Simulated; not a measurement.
Consider the following.

```yaml
crystal:
  lattice:
    - [3.79107, 0.00000, 0.00000]
    - [0.00000, 3.79107, 0.00000]
    - [0.00000, 0.00000, 3.79717]
  atoms:
    - { symbol: W, position: [0.00000, 0.00000, 0.00000] }
    - { symbol: O, position: [0.00000, 0.00000, 0.50000] }
    - { symbol: O, position: [0.50000, 0.00000, 0.00000] }
    - { symbol: O, position: [0.00000, 0.50000, 0.00000] }
```

Level of theory: r2SCAN with spin-orbit coupling, rigid bands (plane waves, PAW). Condition of this run: biaxial stress xx = yy = 1 GPa (compression positive) (the target of the relaxation). Geometry: cell and atoms relaxed with r2SCAN, then loaded as said.

Task: Predict the electron conductivity mass (n e² τ/σ) at 300 K, by direction if it differs.

Result: 0.30 mₑ.

Task: What conductivity effective mass do dilute holes have at 300 K?

Result: 2.0 (x), 2.0 (y), 1.78 (z) mₑ.

Task: And the band gap?

Result: 0.75 eV at this level; semilocal functionals usually fall short of the measured gap.

Rigid bands, one relaxation time for all states, no polarons.

WO3 under load (space group P4/mmm) is not the form stable at room temperature and pressure; it is a metastable, high-pressure, high- or low-temperature or hypothetical form.
